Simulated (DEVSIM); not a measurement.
Structure: TiN/AlN/n-Si capacitor, at 300 K.

```tsv
layer (left to right)	material	thickness (nm)	Nd (cm⁻³)
1	AlN	10.0	-
2	Si	1500	1.4e17
```

Metal gate on the left, work function 4.7 eV. Fixed charge at the semiconductor interface -7.6e11 cm⁻² (in units of +e); no interface traps.

The device is made up for the run: typed textbook-type constants, with dimensions and the other settings drawn at random. Values at 300 K; Nc and Nv go as T^1.5, mobilities as T to minus their exponent, the gap by Varshni's rule with the affinity fixed.

| parameter | AlN | Si |
|---|---|---|
| gap (eV) | 6.1 | 1.124 |
| affinity (eV) | 1.9 | 4.05 |
| permittivity | 8.5 | 11.7 |
| Nc (cm⁻³) | - | 2.86e19 |
| Nv (cm⁻³) | - | 3.1e19 |
| Varshni α (eV/K) | - | 0.000473 |
| Varshni β (K) | - | 636 |

Model (solved in DEVSIM): 1D Poisson equation in equilibrium, Boltzmann statistics, complete ionisation; no quantum confinement or tunnelling. Metal contacts follow the ideal Schottky-Mott rule: no Fermi-level pinning, no interface dipoles.

The temperature was swept, all else fixed.

```json
[
 {"temperature (K)": "250", "threshold voltage (band bending 2φF) (V)": "-0.49", "flat-band voltage (V)": "0.70", "minimum of the low-frequency capacitance (μF/cm²)": "0.105"},
 {"temperature (K)": "300", "threshold voltage (band bending 2φF) (V)": "-0.44", "flat-band voltage (V)": "0.67", "minimum of the low-frequency capacitance (μF/cm²)": "0.111"},
 {"temperature (K)": "350", "threshold voltage (band bending 2φF) (V)": "-0.38", "flat-band voltage (V)": "0.64", "minimum of the low-frequency capacitance (μF/cm²)": "0.119"},
 {"temperature (K)": "400", "threshold voltage (band bending 2φF) (V)": "-0.32", "flat-band voltage (V)": "0.61", "minimum of the low-frequency capacitance (μF/cm²)": "0.126"},
 {"temperature (K)": "450", "threshold voltage (band bending 2φF) (V)": "-0.26", "flat-band voltage (V)": "0.58", "minimum of the low-frequency capacitance (μF/cm²)": "0.136"},
 {"temperature (K)": "500", "threshold voltage (band bending 2φF) (V)": "-0.20", "flat-band voltage (V)": "0.55", "minimum of the low-frequency capacitance (μF/cm²)": "0.152"}
]
```

From the first row to the last the threshold voltage (band bending 2φF) goes from -0.49 to -0.20. From the first row to the last the flat-band voltage goes from 0.70 to 0.55.
